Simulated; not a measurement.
A free zigzag chain of Rh atoms, off equilibrium:

```yaml
crystal:
  lattice:
    - [12.50000, 0.00000, 0.00000]
    - [0.00000, 11.00000, 0.00000]
    - [0.00000, 0.00000, 3.91000]
  atoms:
    - { symbol: Rh, position: [0.44940, 0.50000, 0.00000], spin: 1.0 }
    - { symbol: Rh, position: [0.55060, 0.50000, 0.50000], spin: 1.0 }
```

All values below come from PBE (plane waves to 420 eV, PAW). Mesh 1×1×78. Collinear spin, started with parallel moments. Periodic along z alone, with about 11 Å of vacuum beside it. A hypothetical model. Fermi–Dirac width 0.02 eV.

Task: What forces act on the atoms (eV/Å, in the order given)?

Result: 
```json
[
 {"atom": "Rh1", "Fx": "0.404", "Fy": "0.000", "Fz": "0.000"},
 {"atom": "Rh2", "Fx": "-0.404", "Fy": "0.000", "Fz": "0.000"}
]
```
